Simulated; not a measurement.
Here is the system:

```xyz
2
Lattice="3.4908 0.0000 0.0000 0.0000 3.4908 0.0000 0.0000 0.0000 15.0000" Properties=species:S:1:pos:R:3 pbc="T T T"
Mg     2.6181     0.8727     7.5000
S      0.8727    -0.8727     7.5000
```

No spin polarisation.

Level of theory: PBE-D3(BJ) (plane waves to 420 eV, PAW, scalar-relativistic without spin-orbit coupling). Γ-centred 9×9×1 mesh, Fermi–Dirac width 0.05 eV. The cell is a slab with vacuum along z.

**Question.** Estimate the layer's space group (with vacuum).

**Answer.** P4/mmm (No. 123).

**Question.** Predict the gap character.

**Answer.** Direct at M.

**Question.** What is the computed hole mass (in plane)?

**Answer.** 1.3 mₑ (at M).

Masses are band curvatures over ±0.01 Å⁻¹ around the edge. Stability against distortions was not tested. The cell was made from MgS in the rock salt structure (space group Fm-3m, No. 225) by this change: a free-standing slab of 1 layer (2 atoms, 2 a layer) is cut normal to the stacking axis, with 15 Å of vacuum and the in-plane cell relaxed.

The program is a code for electronic structure.
